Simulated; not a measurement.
## A computed series for PbTiO3: alloy series

Base system: PbTiO₃ (space group P4mm, No. 99; a = 3.860 Å, c = 4.260 Å).

The other end (x = 1) is TiCO₃ (space group P4mm, No. 99; a hypothetical phase, not in the database extracts checked): 11.84 Å³/atom, gap 0.78 eV; this end may not be an ambient phase.

C replaces a fraction x of Pb; each row is one arrangement (x, atoms in the cell, starting space group or random), fully relaxed.

Computed with plane-wave PAW DFT at the PBEsol level (unnamed code 420 eV), without spin-orbit coupling.

Notes on the quantities. gap character: in this cell's own zone, which can be folded; mixing energy: against an end that may be hypothetical.

```
variant                        density    gap character  shortest interatomic distance   mixing energy
--------------------------  ----------  ---------------  -----------------------------  --------------
base                        7.93 g/cm³                –                     3.329 bohr               –
x(C) = 0.5, 10 atoms, Pmm2  4.76 g/cm³  indirect, X → Y                     2.732 bohr  -0.235 eV/atom
x(C) = 0.5, 10 atoms, I4mm  5.13 g/cm³  indirect, X → M                     3.226 bohr   -109 meV/atom
x(C) = 0.5, 10 atoms, P4mm  5.10 g/cm³  indirect, M → Z                     3.226 bohr   -107 meV/atom
```

Each cell is one ordered arrangement of few atoms, which overstates ordering effects compared with a random alloy. Spin-orbit coupling, missing from the scalar runs, can matter with Pb. Whether these cells are dynamically stable was not tested. All final runs are without spin polarisation. Under x(C) = 0.5, 10 atoms, Pmm2 and x(C) = 0.5, 10 atoms, P4mm the cell changed shape so far that it is another structure. k-point labels follow each cell's own Brillouin zone.
